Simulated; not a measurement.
# What uniaxial strain ε_zz = −0.50 % does to KI

The parent structure is KI in the rock salt structure (space group Fm-3m, No. 225; a = 7.006 Å). Axes: x, y, z lie along the cube axes.

The change: the cell is compressed by 0.50 % along z with no lateral relaxation, atoms relaxed at fixed cell.

Calculations: Kohn–Sham DFT with the PBEsol functional, run with PAW and 420 eV plane waves, without spin-orbit coupling. k-mesh 8×8×8 (Γ-centred); smearing 0.05 eV (Fermi–Dirac).

| quantity | base | changed | shift |
|---|---|---|---|
| volume per atom | 42.98 Å³ | 42.76 Å³ | -0.215 Å³ |
| energy relative to the base (free energy F) | 0 meV/atom | +0.1 meV/atom | +0.1 meV/atom |
| pressure (mean of the normal stresses, compression positive) | 0.01 GPa | 0.07 GPa | +0.06 GPa |
| band gap | 3.87 eV | 3.88 eV | +0.01 eV |
| gap character | direct at Γ | direct at Γ | – |
| electron mass | 0.32 mₑ (at Γ) | 0.32 mₑ (at Γ) | – |
| valley order (the lowest conduction-band minima on the path, energy above the VBM, named in the base's zone) | Γ 3.87 eV; X along ⟨100⟩ 4.79 eV | Γ 3.88 eV; X along [001] 4.78 eV; X along [100] 4.78 eV | – |
| stress (xx, yy, zz, yz, xz, xy; compression positive) | – | (0.02, 0.02, 0.16, 0.00, 0.00, 0.00) GPa | – |

Spin-orbit coupling, missing from the scalar runs, can matter with I. Effective masses come from finite differences of ±0.01 Å⁻¹. No phonon test of stability was made. Labels are those of the standard path for the cell's own space group.
